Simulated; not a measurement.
Consider a (0001) superlattice of 6 layers of AlN and 2 of GaN (both in the wurtzite type), in-plane lattice that of GaN; the cell holds Al6N8Ga2.

These are PBE (plane waves to 420 eV, PAW) values and carry that method's errors. Scalar-relativistic, without spin–orbit coupling; PBE gaps are too small against experiment. Its k-point mesh 9×9×2, Fermi–Dirac width 0.01 eV.

Q: Predict its period and gap.

A: period: 20.08 Å
in-plane lattice vector: 3.218 Å
strain of bulk AlN held on this lattice, in plane and along the normal: +2.81 %, then -1.69 %
PBE gap of the superlattice over the mesh and listed points off it: 2.75 eV
